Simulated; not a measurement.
Sb on the Te site (Sb_Te) in zinc-blende CdTe

Level of theory: PBE, PAW (plane waves to 420 eV). Cell: 64 sites, 2×2×2 repeats of a cell of 8 atoms; final energies on a 2×2×2 shifted mesh. Site at the start: the Te site. Charged cells carry a point-charge image correction with potential alignment at far atoms. Dielectric constants: PBE linear response of the host. Host gap at this level: 0.58 eV. Finite-size and sampling errors can reach tenths of an eV here. The semilocal functional narrows the gap, so deep levels can fall outside it. Spin–orbit coupling is left out, which matters for these heavy elements. Each state is the lowest found from its start.

Charges with a result: +1, 0, −1. Others weren't obtained, and one of them could lie lower, also by skipping a charge.

```
charge         moment (μB)  largest move off a lattice site (Å)  image correction with alignment (eV)  above the lowest spin state (eV)
------  ------------------  -----------------------------------  ------------------------------------  --------------------------------
+1*                    2.0                                 0.04                                     –                              0.00
+1*     not spin-polarised                                 0.05                                     –                              0.01
0†                     1.0                                 0.08                                  0.00                              0.00
−1      not spin-polarised                                 0.11                                  0.13                              0.00
```

* At this level the carrier isn't localised at the defect: at charge +1 holes occupy the valence band. Such a state is shallow or no state of the defect, and this cell gives it no level.

† Not settled in this cell, so no level is given: charge 0: a level filled in part, carriers not clearly localised.
